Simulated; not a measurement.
We consider cubic perovskite CsSnI3 (cubic high-temperature phase), described by r²SCAN (plane waves, PAW).

Settings: plane-wave cutoff 600 eV, 4×4×4 k mesh, finite displacements, scalar-relativistic PAW data made under PBE.

The cell has the measured lattice parameters. Conventional cell: a = 6.2190 Å, b = 6.2190 Å, c = 6.2190 Å, α = 90.00°, β = 90.00°, γ = 90.00°.

```
CsSnI3
1.0
    6.21900     0.00000     0.00000
    0.00000     6.21900     0.00000
    0.00000     0.00000     6.21900
Cs Sn I
1 1 3
Direct
  0.00000   0.00000   0.00000
  0.50000   0.50000   0.50000
  0.50000   0.00000   0.50000
  0.00000   0.50000   0.50000
  0.50000   0.50000   0.00000
```

Harmonic phonon frequencies (cm⁻¹; i marks an imaginary mode; at Γ without the LO shift):

```json
[
 {"q point": "Γ", "frequencies": "33i 33i 33i 0 0 0 17 17 17 20 20 20 32 32 32"}
]
```

Imaginary modes appear, so the structure is dynamically unstable at this level.

Note: the run finds an imaginary mode (33i cm⁻¹), so the cell is a saddle point at this level; the cell isn't this level's own, so it is under some stress, which shifts stiffness and frequencies.

The program is a code for electronic structure.
